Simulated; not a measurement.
# Cs2AgBiBr6: pressure series

Start from Cs$_{2}$AgBiBr$_{6}$ (space group Fm-3m, No. 225; a = 11.344 Å).

Cell and atoms are relaxed at each pressure.

The values are results of r2SCAN, scalar-relativistic without spin-orbit coupling, earlier PAW set, not measurements.

```json
[
 {"P (GPa)": "-2.01", "V (Å³/atom)": "40.933"},
 {"P (GPa)": "-1.00", "V (Å³/atom)": "38.243"},
 {"P (GPa)": "1.78", "V (Å³/atom)": "34.349"},
 {"P (GPa)": "4.20", "V (Å³/atom)": "32.327"},
 {"P (GPa)": "9.00", "V (Å³/atom)": "29.664"},
 {"P (GPa)": "18.00", "V (Å³/atom)": "26.634"},
 {"P (GPa)": "30.00", "V (Å³/atom)": "24.161"},
 {"P (GPa)": "44.99", "V (Å³/atom)": "22.131"}
]
```

Fit a third-order Birch–Murnaghan equation of state.

Least squares on P(V) = (3B₀/2)[(V₀/V)^(7/3) − (V₀/V)^(5/3)]·[1 + (3/4)(B₀′ − 4)((V₀/V)^(2/3) − 1)] gives V₀ = 36.61 Å³/atom, B₀ = 26 GPa and B₀′ = 4.9.

Between the base and pressure 1.8 GPa the gap moves from 1.67 eV to 1.56 eV, a mean slope of -64 meV/GPa.

With Bi present, leaving out spin-orbit coupling can change the band edges. Load acts through the strain it causes; cell and atoms are relaxed under it. No phonon test of stability was made. Competing high-pressure phases were not computed.
